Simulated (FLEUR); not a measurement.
A self-consistent single point of InN (F-43m, 2 atoms in the cell) with FLEUR.

Computed with PBE, all-electron FLAPW (FLEUR), scalar-relativistic valence.

The change in words: lattice scaled by 0.98. Reference geometry:
```
InN
1.0
    0.00000     2.44413     2.44413
    2.44413     0.00000     2.44413
    2.44413     2.44413     0.00000
In N
1 1
Direct
  0.00000   0.00000   0.00000
  0.25000   0.25000   0.25000
```

Reference input (self-consistent single point, DFT, PBE, all-electron FLAPW (FLEUR), scalar-relativistic valence): Kmax = 4.6 1/bohr; GmaxXC = 18.4 1/bohr; xcFunctional = pbe; jspins = 1; l_soc = F; mode = hist; fermiSmearingEnergy = 0.00367493 Htr; mesh (inpgen div1-3) = 15 15 15; inpgen gamma flag = false; Gmax = 18.4 1/bohr; numbands = 0; maxIterBroyd = 25. This run's input differs from it in these lines:

```diff
@@ -3,6 +3,6 @@
 &input film=f /
-0.0000000000 0.7071067812 0.7071067812
-0.7071067812 0.0000000000 0.7071067812
+-0.0000000000 0.7071067812 0.7071067812
+0.7071067812 -0.0000000000 0.7071067812
 0.7071067812 0.7071067812 0.0000000000
-6.5318848798
+6.4012462201
 1.0 1.0 1.0
@@ -43,5 +43,5 @@
          <bravaisMatrix>
-            <row-1>    0.0000000000000000     4.6187400925243267     4.6187400925243267</row-1>
-            <row-2>    4.6187400925243267     0.0000000000000000     4.6187400925243267</row-2>
-            <row-3>    4.6187400925243267     4.6187400925243267     0.0000000000000000</row-3>
+            <row-1>    0.0000000000000000     4.5263646103635784     4.5263646103635784</row-1>
+            <row-2>    4.5263646103635784     0.0000000000000000     4.5263646103635784</row-2>
+            <row-3>    4.5263646103635784     4.5263646103635784     0.0000000000000000</row-3>
          </bravaisMatrix>
```

Log, with long lists cut:

```
 Iteration:     1   Distance:      25.59540636 me/bohr^3
 Iteration:     2   Distance:      21.79343434 me/bohr^3
 Iteration:     3   Distance:       8.00845433 me/bohr^3
 Iteration:     4   Distance:       5.01670409 me/bohr^3
 Iteration:     5   Distance:       1.93555146 me/bohr^3
   [... 6 lines left out ...]
 Iteration:    12   Distance:       0.00015709 me/bohr^3
 Iteration:    13   Distance:       0.00011819 me/bohr^3
 Iteration:    14   Distance:       0.00002877 me/bohr^3
 Iteration:    15   Distance:       0.00000317 me/bohr^3
 Run finished successfully
 Stop message:
   Structural relaxation: Done

[file out, last iteration]
             iter=     16
[...]
          total density-effective poten   -9.7970669763E+03
          total charge density-energy d   -1.6704959892E+02
 Updated energy parameters for spin:           1
[...]
 fermi energy and band-weighting factors:

[...]
FERMIE:
          first approx. to ef    (T=0)  :   0.335497 htr   (energy of the highest occ. eigenvalue)
          number of occ. states  (T=0)  :       1836
          first approx. to seigv (T=0)  :  -0.513421 htr
          sum of weights of occ. states :   9.000000
          sum of semicore charge        :   0.000000 e
FERHIS:  Fermi-Energy by histogram:
          bandgap                     :   0.000000 htr
   [... lines left out ...]
          charge neutrality (T=0)     :   0.000000    (zero if the highest occ. eigenvalue is "entirely" occupied)
     EF_NEWTON:  Adjust Fermi-Energy by Newton-Method.
 Direct bandgap for spin            1 :    2.7774256951234477E-002  Htr
 ---->    free energy=                     -5938.0379116872 htr
   [... lines left out ...]
      extrapolation for T->0
 ---->    total electron energy=           -5938.0379027847 htr
 ***** TOTAL FORCES ON ATOMS *****
 TOTAL FORCE FOR ATOM TYPE=  1  X=  0.000   Y=  0.000   Z=  0.000
                       FX_TOT= 0.000000 FY_TOT= 0.000000 FZ_TOT= 0.000000
 TOTAL FORCE FOR ATOM TYPE=  2  X=  2.263   Y=  2.263   Z=  2.263
                       FX_TOT= 0.000000 FY_TOT= 0.000000 FZ_TOT= 0.000000
 Structural relaxation: Done
```

The run converged in 15 iterations. FLEUR gives forces in its relaxation mode, with a further iteration, so its stop message speaks of a relaxation. Against the reference run the free energy goes up by 112 meV/atom.

The starting cell comes from a database of computed structures (which also holds hypothetical and non-ambient phases and stackings), without a prior relaxation at this level. Its lattice was rescaled by a random factor within 2.5 % of one. For this run, on top of that: lattice scaled by 0.98. Values depend on the basis (sphere radii, cutoffs, local orbitals), which need not be converged. No gap is read from this output. The log's line on a gap gives a spacing of levels on this mesh, which the program prints for metals too.

Cost on one core of a shared machine: roughly 5 min.
